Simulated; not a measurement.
Start of a relaxation of fcc Al (1 1 0) on zinc-blende ZnSe (1 1 0) (film strained to the substrate, started from cuts of the bulks and a machine-learned relaxation; slabs Se8Zn8 and Al16, which can lie off the formulas), prepared with a machine-learned potential:

```xyz
32
Lattice="4.0549 0.0000 -0.0027 4.0549 5.7345 0.0260 3.6976 3.0137 28.8139" Properties=species:S:1:pos:R:3 pbc="T T T"
Se     3.0391     1.6170     1.1719
Se     5.0654     4.3881     3.1304
Se     3.0375     1.4996     5.2297
Se     5.0627     4.3418     7.2682
Se     3.0349     1.4528     9.3318
Se     5.0617     4.2977    11.3649
Se     3.0453     1.3945    13.4929
Se     5.1502     4.2731    15.3738
Zn     7.0926     5.7909     3.2856
Zn     5.0668     3.0415     1.0846
Zn     7.0905     5.7739     7.3114
Zn     5.0646     2.9280     5.2380
Zn     7.0892     5.7304    11.3680
Zn     5.0630     2.8895     9.2925
Zn     7.1472     5.7810    15.5992
Zn     5.0675     2.8043    13.3253
Al     6.7089     7.6008    19.0059
Al     6.7306     4.7080    18.9303
Al     4.7012     3.2702    17.6939
Al     8.7381     6.2336    17.6687
Al     6.7293     4.6858    21.8155
Al     6.7320     7.5235    21.8273
Al     8.7538     6.0967    20.4969
Al     4.6982     3.2673    20.5485
Al     6.7406     7.5139    24.7268
Al     6.7410     4.6295    24.6275
Al     4.7115     3.1915    23.3769
Al     8.7671     6.0991    23.3992
Al     6.7419     4.5454    27.4564
Al    10.7971     7.4197    27.5605
Al     8.7688     6.0239    26.2675
Al     4.7138     3.1501    26.2770
```

These are PBE (plane waves to 420 eV, PAW) values and carry that method's errors. Scalar-relativistic, without spin–orbit coupling; the runs are not spin-polarised. Its k-point mesh 9×6×1, Fermi–Dirac width 0.05 eV.

Held fixed: cell quantities a, b, gamma; free forces relaxed under 0.04 eV/Å.

### Question
What does it relax into, and how much energy is released?

### Answer
The energy falls by 0.553 eV, and the end has space group P1.

```xyz
32
Lattice="4.0548 0.0005 -0.0350 4.0554 5.7329 0.1248 3.4678 3.6737 28.4481" Properties=species:S:1:pos:R:3 pbc="T T T"
Se     3.0377     1.8910     1.2214
Se     5.0668     4.5856     3.0381
Se     3.0548     1.6723     5.0868
Se     5.0979     4.4778     7.1212
Se     3.0882     1.5566     9.1248
Se     5.1352     4.3683    11.1787
Se     3.1175     1.4466    13.1796
Se     5.2459     4.3005    15.1586
Zn     7.0945     5.9617     3.2079
Zn     5.0644     3.4587     0.7398
Zn     7.1254     5.9088     7.1902
Zn     5.0818     3.1007     5.0360
Zn     7.1632     5.7939    11.2363
Zn     5.1151     2.9911     9.1063
Zn     7.2653     5.8453    15.4156
Zn     5.1397     2.8490    13.1310
Al     6.4282     8.1900    18.9422
Al     6.4019     5.2918    18.8083
Al     4.4517     3.8441    17.4851
Al     8.3868     6.7895    17.5720
Al     6.4342     5.2585    21.6961
Al     6.4285     8.1075    21.7764
Al     8.4299     6.7001    20.3428
Al     4.3957     3.8487    20.3382
Al     6.4537     8.0527    24.6241
Al     6.4682     5.2025    24.5036
Al     4.4107     3.7926    23.1237
Al     8.4845     6.6662    23.1985
Al     6.4799     4.9919    27.3090
Al    10.5312     7.9944    27.3931
Al     8.4985     6.5871    26.0911
Al     4.4378     3.7393    25.9742
```
